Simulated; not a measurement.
Consider this model of molten Si₃₀N₄₁Ga. The frame is taken from the liquid, at a set temperature of 3300 K (mean kinetic temperature of the stretch 3438 K), run with the CHGNet potential and a short-range wall. N atoms were pushed apart under 1.9 Å during the dynamics, to hinder bonds among them. The volume is set by the preparation, not predicted. It is a model cell: composition and starting density were chosen by hand, and all elements were melted together. The stretch lasted under a few ps.

```yaml
crystal:
  lattice:
    - [9.32631, 0.00000, 0.00000]
    - [0.00000, 9.32631, 0.00000]
    - [0.00000, 0.00000, 9.32631]
  atoms:
    - { symbol: Si, position: [0.26265, 0.77287, 0.11222] }
    - { symbol: Si, position: [0.94384, 0.69677, 0.56146] }
    - { symbol: Si, position: [0.33919, 0.09303, 0.41590] }
    - { symbol: Si, position: [0.84533, 0.47630, 0.61820] }
    - { symbol: Si, position: [0.72307, 0.72194, 0.11104] }
    - { symbol: Si, position: [0.43319, 0.56781, 0.15578] }
    - { symbol: Si, position: [0.13988, 0.89995, 0.43387] }
    - { symbol: Si, position: [0.01060, 0.57156, 0.07537] }
    - { symbol: Si, position: [0.30353, 0.38584, 0.58837] }
    - { symbol: Si, position: [0.52394, 0.10624, 0.69542] }
    - { symbol: Si, position: [0.35147, 0.12409, 0.09083] }
    - { symbol: Si, position: [0.60154, 0.17171, 0.94930] }
    - { symbol: Si, position: [0.95320, 0.36539, 0.41509] }
    - { symbol: Si, position: [0.52490, 0.89549, 0.39095] }
    - { symbol: Si, position: [0.31245, 0.13359, 0.81339] }
    - { symbol: Si, position: [0.56229, 0.26526, 0.26401] }
    - { symbol: Si, position: [0.25159, 0.57756, 0.89246] }
    - { symbol: Si, position: [0.54371, 0.39292, 0.60648] }
    - { symbol: Si, position: [0.94823, 0.87322, 0.17158] }
    - { symbol: Si, position: [0.27007, 0.65120, 0.49712] }
    - { symbol: Si, position: [0.11048, 0.32466, 0.83306] }
    - { symbol: Si, position: [0.69891, 0.48854, 0.93349] }
    - { symbol: Si, position: [0.35086, 0.83618, 0.88062] }
    - { symbol: Si, position: [0.77514, 0.22239, 0.19517] }
    - { symbol: Si, position: [0.74344, 0.19432, 0.54140] }
    - { symbol: Si, position: [0.51163, 0.70921, 0.70925] }
    - { symbol: Si, position: [0.81911, 0.71711, 0.82326] }
    - { symbol: Si, position: [0.04043, 0.16067, 0.58625] }
    - { symbol: Si, position: [0.27415, 0.38995, 0.26693] }
    - { symbol: Si, position: [0.87942, 0.04354, 0.87705] }
    - { symbol: N, position: [0.32090, 0.92060, 0.39741] }
    - { symbol: N, position: [0.52524, 0.05979, 0.48746] }
    - { symbol: N, position: [0.95791, 0.43281, 0.97852] }
    - { symbol: N, position: [0.40117, 0.88870, 0.06321] }
    - { symbol: N, position: [0.62232, 0.53575, 0.68686] }
    - { symbol: N, position: [0.68309, 0.67685, 0.94893] }
    - { symbol: N, position: [0.29653, 0.19902, 0.26089] }
    - { symbol: N, position: [0.78917, 0.15424, 0.99166] }
    - { symbol: N, position: [0.82631, 0.42365, 0.06710] }
    - { symbol: N, position: [0.14523, 0.76866, 0.56760] }
    - { symbol: N, position: [0.00000, 0.32227, 0.18387] }
    - { symbol: N, position: [0.29411, 0.95048, 0.75997] }
    - { symbol: N, position: [0.10623, 0.42889, 0.19341] }
    - { symbol: N, position: [0.39998, 0.65738, 0.85329] }
    - { symbol: N, position: [0.91376, 0.71049, 0.15379] }
    - { symbol: N, position: [0.44133, 0.29288, 0.70998] }
    - { symbol: N, position: [0.65835, 0.83656, 0.26763] }
    - { symbol: N, position: [0.23801, 0.20355, 0.58026] }
    - { symbol: N, position: [0.02908, 0.17495, 0.78275] }
    - { symbol: N, position: [0.87004, 0.19515, 0.36866] }
    - { symbol: N, position: [0.40117, 0.54004, 0.56380] }
    - { symbol: N, position: [0.14022, 0.88320, 0.22610] }
    - { symbol: N, position: [0.64960, 0.31695, 0.49168] }
    - { symbol: N, position: [0.31963, 0.45584, 0.04122] }
    - { symbol: N, position: [0.85648, 0.81997, 0.64570] }
    - { symbol: N, position: [0.93252, 0.32372, 0.60340] }
    - { symbol: N, position: [0.22375, 0.18909, 0.96810] }
    - { symbol: N, position: [0.60374, 0.77156, 0.55045] }
    - { symbol: N, position: [0.14313, 0.70792, 0.95930] }
    - { symbol: N, position: [0.23291, 0.44837, 0.75083] }
    - { symbol: N, position: [0.55051, 0.14753, 0.13004] }
    - { symbol: N, position: [0.74068, 0.11034, 0.71991] }
    - { symbol: N, position: [0.89210, 0.87913, 0.93861] }
    - { symbol: N, position: [0.00871, 0.01568, 0.51205] }
    - { symbol: N, position: [0.51709, 0.04723, 0.87268] }
    - { symbol: N, position: [0.19875, 0.45774, 0.42009] }
    - { symbol: N, position: [0.34023, 0.67448, 0.25576] }
    - { symbol: N, position: [0.43696, 0.40864, 0.23804] }
    - { symbol: N, position: [0.89314, 0.54546, 0.44850] }
    - { symbol: N, position: [0.93343, 0.58929, 0.74554] }
    - { symbol: N, position: [0.63545, 0.55641, 0.13991] }
    - { symbol: Ga, position: [0.77618, 0.88910, 0.45435] }
```

All values below come from PBE, scalar-relativistic without spin-orbit coupling (plane waves to 420 eV, PAW). Sampling: the zone centre alone; Fermi-Dirac width 0.1 eV; no spin polarisation.

Task: What static pressure (without the ions' kinetic part) does the frame have on this sampling and cutoff?

Result: 4.27 GPa

Task: Which atoms bear the largest forces, and how large is the r.m.s. force component?

Result: Si25 (9.47 eV/Å along [0.67, -0.71, 0.20]), N68 (8.66 eV/Å along [0.89, -0.25, 0.37]), N36 (8.28 eV/Å along [0.15, 0.13, -0.98]), Si12 (8.06 eV/Å along [0.75, 0.47, 0.47]), N53 (7.49 eV/Å along [-0.55, 0.75, -0.38]), N45 (7.49 eV/Å along [-0.38, -0.92, -0.11]), Si5 (6.96 eV/Å along [-0.05, -0.07, 1.00]), Si19 (6.78 eV/Å along [0.57, 0.82, 0.04]). The r.m.s. component is 2.74 eV/Å.
